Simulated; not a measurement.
A computed series for Ba: response to strain

The parent structure is Ba in the bcc (W type) structure (space group Im-3m, No. 229; a = 5.024 Å; relaxed with 0.1 eV smearing). Axes: x, y, z lie along the cube axes.

Strains are applied to the cell and any free atomic positions relax; under biaxial strain the out-of-plane vector relaxes too.

Method: plane-wave PAW DFT at the PBE level (unnamed code 420 eV), no SOC.

Notes on the quantities. energy relative to the base: free energy F.

```tsv
biaxial strain, plane normal [111], relaxed out of plane (%)	energy relative to the base (meV/atom)
-1.67	2.7
-1.25	1.5
-0.83	?
-0.42	0.2
0	0.0
```

Fit ΔE = Aε² + Bε³ (ε in %) to the rows shown and predict the withheld row.

Least squares on the printed values gives A = 0.965 and B = -0.00098 meV/atom (largest residual 0.0 meV/atom); this predicts 0.7 meV/atom, and the run gives 0.7 meV/atom, in agreement.

No phonon test of stability was made.
